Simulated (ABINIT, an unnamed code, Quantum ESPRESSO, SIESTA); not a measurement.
**Code comparison for LaMg6Ni (Amm2, 8 atoms in the cell)**

Self-consistent single point.

```yaml
crystal:
  lattice:
    - [4.93483, 0.00000, 0.00000]
    - [0.00000, 2.93229, 6.55055]
    - [0.00000, -2.93229, 6.55055]
  atoms:
    - { symbol: La, position: [0.50000, 0.69733, 0.69733] }
    - { symbol: Mg, position: [0.50000, 0.69392, 0.19270] }
    - { symbol: Mg, position: [0.50000, 0.19270, 0.69392] }
    - { symbol: Mg, position: [0.00000, 0.83389, 0.31989] }
    - { symbol: Mg, position: [0.00000, 0.31989, 0.83389] }
    - { symbol: Mg, position: [0.00000, 0.28431, 0.28431] }
    - { symbol: Mg, position: [0.00000, 0.85909, 0.85909] }
    - { symbol: Ni, position: [0.50000, 0.11886, 0.11886] }
```

All programs got the same cell, k-point mesh and kind of occupations (in the unnamed code's words: kpoints.mp_grid.grid = 4 3 3; scf.occupations.method = fermi_dirac; scf.occupations.width = 0.1 eV); potentials, basis and cutoffs are each program's usual ones.

```
code                                                                                                                                      model  pressure (GPa)  largest force (eV/Å)  k-points       cutoff
----------------  -----------------------------------------------------------------------------------------------------------------------------  --------------  --------------------  --------  -----------
SIESTA            GGA PBEsol, numerical atomic orbitals DZP, PseudoDojo PBEsol standard norm-conserving potentials (rewritten from UPF to PSML)           -0.08                 0.353        20  grid 350 Ry
ABINIT                                                                                       PBEsol, PAW (JTH v2.0 PBE PAW, files made for PBE)           -2.09                 0.212        12        30 Ha
Quantum ESPRESSO                                                                           PBEsol, GBRV 1.5 ultrasoft (PBESOL) pseudopotentials           -1.39                 0.209        12        50 Ry
unnamed                                                                                                         PBEsol, PAW files made with PBE           -1.36                 0.207        12       420 eV
```

Size of the force on each atom (eV/Å): Sizes of forces hide their directions.

```
code                La1    Mg2    Mg3    Mg4    Mg5    Mg6    Mg7    Ni8
----------------  -----  -----  -----  -----  -----  -----  -----  -----
SIESTA            0.222  0.353  0.353  0.148  0.148  0.197  0.075  0.254
ABINIT            0.042  0.051  0.051  0.060  0.060  0.016  0.061  0.212
Quantum ESPRESSO  0.039  0.052  0.052  0.064  0.064  0.019  0.064  0.209
unnamed           0.034  0.053  0.053  0.065  0.065  0.021  0.061  0.207
```

The spread over the programs that give each value: pressure within 2.01 GPa; largest force within 0.146 eV/Å.

The starting cell comes from a database of computed structures (which also holds hypothetical and non-ambient phases and stackings), without a prior relaxation at this level. On the unnamed code's run: Spin polarisation is off. Without a gap this mesh is coarse (it stands for a supercell whose shortest vector is 18 Å).

Why do the programs differ, and what cannot be compared?

Differences of this kind can come from the potentials, where these differ, and from what each basis and cutoff leave unconverged. The zero of total energies and Fermi levels follows the potentials and each program's conventions, so they are not compared here. SIESTA uses small atom-centred bases, whose incompleteness enters pressures, forces and empty levels differently from a plane-wave cutoff. The unnamed code's pressure is given at a fixed set of plane waves, as the other plane-wave codes print theirs. The programs reduce the same mesh by symmetry to different extents, which changes the work and not the result. In the pressure, SIESTA (by 1.31) lies more than 1 GPa from the median of the plane-wave programs. In the force vectors, SIESTA (by 0.463) lies more than 0.08 eV/Å from the median of the plane-wave programs.

The shared mesh is coarse (it stands for a supercell whose shortest vector is 18 Å), so the values are not converged in it.

Left out of this page: CP2K (unsound by tests on forces, stress, charge or solver warnings); Elk (not drawn, or without a comparable value); FLEUR (stopped by limits of time or memory).

The unnamed code is an electronic-structure program.

Keys are those of the unnamed code.
